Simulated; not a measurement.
Results of LC-ωPBE (PAW) for fluorite AuAl2.

Excerpt of the program's output:

```
WARN output.stress: scf.exx.energy_threshold = 1e-6 eV is looser than the 3e-8 eV advised for a stress under a hybrid functional (1e-8 eV for each atom of the …
Crystal: 3 atoms, lattice volume = 49.856 Å³
Basis set: ecut = 460 eV, 1139 PW (Γ), exchange–correlation on 60×60×60 points (8 copies of the dense FFT grid, shifted against one another)
Bands: 17, of which v1, the nominal top of the filled ones, is band 13 counted from 1 (12 counted from 0)
Symmetry: 48 space group operations
Space group: Fm-3m (ITA 225), of the structure as read, at distance tolerance 3.7e-5 Å
k-points: 29 of 512
SCF iter   1: F=—  HF=-14225.407413 eV  |F-HF|=—  |Δ(HF+E_count)|=         —  Δρ=1.48e-3  dr2=8.83e-4
SCF iter   2: F=—  HF=-14225.407985 eV  |F-HF|=—  |Δ(HF+E_count)|=   5.72e-4  Δρ=8.39e-4  dr2=2.31e-4
  ...
SCF 1 converged in 7 iterations: F = -14225.408132 eV  dr2 = 1.53e-11
Crystal: 3 atoms, lattice volume = 49.856 Å³
Initial density: handed on by an earlier stage of this run
Functional: x = pbe(κ = 0.804, μ = 0.2195149727645171) + 1 (exact − pbe) at long range (ω = 0.7558904498503081 Å⁻¹), c = pbe(β = 0.06672455060314922)
SCF 2 converged in 7 iterations: F = -14217.284469 eV  dr2 = 1.12e-10
Crystal: 3 atoms, lattice volume = 49.856 Å³
SCF 3 converged in 6 iterations: F = -14217.322914 eV  dr2 = 1.49e-11
Crystal: 3 atoms, lattice volume = 49.856 Å³
Crystal: 3 atoms, lattice volume = 49.856 Å³
SCF 5 converged in 11 iterations: F = -14217.327502 eV  dr2 = 1.01e-11
Crystal: 3 atoms, lattice volume = 49.856 Å³
SCF iter   1: F=—  HF=-14217.327502 eV  |F-HF|=—  |Δ(HF+E_count)|=         —  Δρ=2.36e-7  dr2=3.41e-11
SCF iter   2: F=-14217.327502 eV  HF=-14217.327502 eV  |F-HF|=0.00e0  |Δ(HF+E_count)|=  5.64e-11  Δρ=1.36e-7  dr2=4.70e-12
SCF 6 converged in 2 iterations: F = -14217.327502 eV  dr2 = 4.70e-12
Free energy (F): -14217.327502 eV
Internal energy: -14217.324390 eV  (E = F + TS)
E sigma→0 (E₀):  -14217.325946 eV
Fermi energy:    12.241242 eV
--- Forces (eV/Å), atoms counted from 1 ---
  atom   1  Al     0.00000000     0.00000000     0.00000000
  atom   2  Al     0.00000000     0.00000000     0.00000000
  atom   3  Au    -0.00000000     0.00000000     0.00000000
--- Stress (GPa, compression-positive) ---
        8.843284       0.000000       0.000000
       -0.000000       8.843284      -0.000000
        0.000000      -0.000000       8.843284
  P = ⅓ Tr σ = 8.8433 GPa (88.433 kbar)
```

Problem. Write an input file that could have produced this run (the log leaves some choices open).

Solution. Several could match; the one computed here: 
Input:
```yaml
crystal:
  lattice:
    - [0.0, 2.9211991421, 2.9211991421]
    - [2.9211991421, 0.0, 2.9211991421]
    - [2.9211991421, 2.9211991421, 0.0]
  atoms:
    - { symbol: Al, position: [0.25, 0.25, 0.25] }
    - { symbol: Al, position: [0.75, 0.75, 0.75] }
    - { symbol: Au, position: [0.0, 0.0, 0.0] }
basis:
  ecutwfc: 460
  ecutrho_ratio: 4
  xc_grid: 2
kpoints:
  mp_grid: { grid: [8, 8, 8] }
hamiltonian:
  xc: lc_wpbe
  dispersion: none
  pseudopotentials: { kind: paw }
scf:
  occupations: { method: fermi_dirac, width: 0.05 }
  convergence: { dr2_threshold: 0.0000000003 }
output:
  forces: true
  stress: true
  eigenvalues: true
```

The cell is one volume of an energy–volume scan, off the minimum.

The PAW data were made under PBE.

Note: the run warned that the count of filled bands differs between k points, as it does in a metal. Unscreened long-range exact exchange, as in LC-ωPBE, wrongly suppresses the density of states of metals at the Fermi level.
